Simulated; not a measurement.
**Report: zincblende BeS (F-43m), uniaxial stress along [110]**

Cell and atoms are relaxed with PBEsol to each stress (compression positive); bands and masses by PBEsol with spin-orbit coupling, rigid bands (plane waves, PAW). Strains are changes of length against the unloaded cell.

```cif
data_Be4S4
_chemical_formula_sum 'Be4 S4'
_space_group_name_H-M_alt 'F-43m'
_space_group_IT_number 216
_space_group_name_Hall 'F -4 2 3'
_cell_length_a 4.83784
_cell_length_b 4.83784
_cell_length_c 4.83784
_cell_angle_alpha 90.000
_cell_angle_beta 90.000
_cell_angle_gamma 90.000
loop_
_atom_site_label
_atom_site_type_symbol
_atom_site_symmetry_multiplicity
_atom_site_Wyckoff_symbol
_atom_site_fract_x
_atom_site_fract_y
_atom_site_fract_z
_atom_site_occupancy
Be1 Be 4 a 0.00000 0.00000 0.00000 1
S1 S 4 c 0.25000 0.25000 0.25000 1
```
(The calculation used a cell of 2 atoms; values per cell refer to that cell.)

```csv
stress (GPa),strain [110] (%),strain [1−10] (%),strain [00−1] (%),gap (eV),mean mₑ*
-2.00,1.23,-0.02,-0.49,2.800,0.37
-1.00,0.60,-0.01,-0.24,2.839,0.37
0,0,0,0,2.877,0.37
1.00,-0.58,0.01,0.23,2.834,0.37
2.00,-1.14,0.02,0.46,2.784,0.37
```

[110] is the direction of the load. Masses are conductivity masses at 300 K in electron masses, harmonic means over x, y and z.

Problem. From the two loads next to zero, find the Young modulus and the Poisson ratio (minus the transverse over the axial strain), taking [1−10].

Solution. Between -1.00 and 1.00 GPa the strain along [110] changes by -1.18 % and that along [1−10] by 0.02 %. The modulus is 2.00/0.0118 = 169 GPa and the Poisson ratio 0.02 (PBEsol, atoms relaxed).

Problem. How fast does the gap move on either side of zero load?

Solution. Under tension, (2.800 − 2.877) eV over -2.00 GPa = 38 meV/GPa, or about -6.3 eV per unit strain; under compression, (2.834 − 2.877) eV over 1.00 GPa = -43 meV/GPa, or about 7.4 eV per unit strain. The two slopes part by 81 meV/GPa; gaps are resolved to about 0.01 eV, which allows 15 meV/GPa, so they differ, even in sign: the gap has a turning point near zero load.

Masses are those of dilute carriers in rigid bands with one relaxation time, without polarons. Third decimals of gaps are kept for the arithmetic. Every relaxation keeps the zincblende phase (space group Imm2 under this load), so a transition, a distortion that breaks the symmetry or fracture can't show.
